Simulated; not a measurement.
The parent structure is HfO2 in the fluorite structure (space group Fm-3m, No. 225; a = 5.098 Å). Axes: x, y, z lie along the cube axes.

Computed with PBE, PAW, 420 eV (no SOC).

Strains are applied to the cell and any free atomic positions relax; under biaxial strain the out-of-plane vector relaxes too.

One change was made to it. Results:

```tsv
quantity	base	after
energy relative to the base (free energy F)	0 meV/atom	+4.1 meV/atom
electron mass	1.2 mₑ along k, 0.74 mₑ across (at X)	1.3 mₑ along k, 0.74 mₑ across (at X)
band gap	3.75 eV	3.61 eV
```

**Question.** Name the change that was made.
(A) biaxial strain −1.00 %, plane normal [001], relaxed out of plane
(B) biaxial strain +0.50 %, plane normal [001], relaxed out of plane
(C) biaxial strain +2.50 %, plane normal [001], relaxed out of plane
(D) biaxial strain +3.00 %, plane normal [001], relaxed out of plane
(E) biaxial strain +1.00 %, plane normal [001], relaxed out of plane

**Answer.** E, biaxial strain +1.00 %, plane normal [001], relaxed out of plane. For comparison, the band gap in the other runs: biaxial strain −1.00 %, plane normal [001], relaxed out of plane gives 3.73 eV; biaxial strain +3.00 %, plane normal [001], relaxed out of plane gives 3.27 eV; biaxial strain +0.50 %, plane normal [001], relaxed out of plane gives 3.68 eV; biaxial strain +2.50 %, plane normal [001], relaxed out of plane gives 3.36 eV.

Spin-orbit coupling, missing from the scalar runs, can matter with Hf. Masses are band curvatures over ±0.01 Å⁻¹ around the edge. Along k means along the line from Γ to the band edge. Whether these cells are dynamically stable was not tested. This is not the structure that HfO2 has at room temperature and ambient pressure.
